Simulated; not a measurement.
Results of r²SCAN (PAW) for SrZn2As2 (P-3m1, No. 164, 5 atoms in the cell; start mp-7770).

Numerical settings: plane-wave cutoff 560 eV, 12×12×6 k mesh (along the axes of the cell as run), Fermi–Dirac smearing 0.01 eV, scalar-relativistic PAW data made under PBE.

Cell (relaxed with PBEsol):

```xyz
5
Lattice="4.1821 0.0000 0.0000 -2.0911 3.6218 0.0000 0.0000 0.0000 7.1852" Properties=species:S:1:pos:R:3 pbc="T T T"
Sr     0.0000     0.0000     0.0000
Zn     2.0911     1.2073     2.6643
Zn     0.0000     2.4146     4.5209
As     2.0911     1.2073     5.2428
As     0.0000     2.4146     1.9424
```

Task: What does this level give for the band gap?

Result: 
band gap: 0.78 eV

Note: cell and atoms aren't relaxed at this level (largest force component 0.05 eV/Å, pressure 1.7 GPa).

Spin–orbit coupling is not included.

The computed numbers hold no vibrational or temperature effects.

A start named mp-… is a Materials Project structure, which need not be a measured phase.

The program is a quantum-chemistry and plane-wave code.
